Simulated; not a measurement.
wurtzite GaAs, (0001) cell, strained to GaP +3.0% (GaAs held in this type, which need not be the stable form; held in plane at the lattice of GaP strained by +3 %): strain -1.27 and -1.27 % in plane, +0.45 % along the normal after relaxing.

```xyz
4
Lattice="3.9980 0.0000 0.0000 -1.9990 3.4624 0.0000 0.0000 0.0000 6.7039" Properties=species:S:1:pos:R:3 pbc="T T T"
Ga     0.0000     2.3083     0.0140
As     0.0000     2.3083     2.5067
Ga     1.9990     1.1541     3.3659
As     1.9990     1.1541     5.8586
```

Levels used, each named beside its values: PBE (plane waves to 420 eV, PAW); HSE06 (plane waves to 420 eV, PAW); HSE06 with spin-orbit coupling (plane waves to 420 eV, PAW). Geometries and values that name no level are of the first. Values not marked SOC have no spin–orbit coupling; PBE gaps are too small against experiment. Its k-point mesh 6×6×3, Fermi–Dirac width 0.01 eV. HSE06 ran on meshes of its own (6×6×3); its edges and gaps are taken over the mesh and over extra points off it, mostly where PBE has its edges.

All levels ran on one geometry.

| level | mesh | gap (eV) | valence edge over the mean potential (eV) | conduction edge (eV) |
|---|---|---|---|---|
| HSE06 | 6×6×3 | 1.10 | 1.48 | 2.59 |
| HSE06+SOC | 6×6×3 | 0.98 | 1.61 | 2.59 |
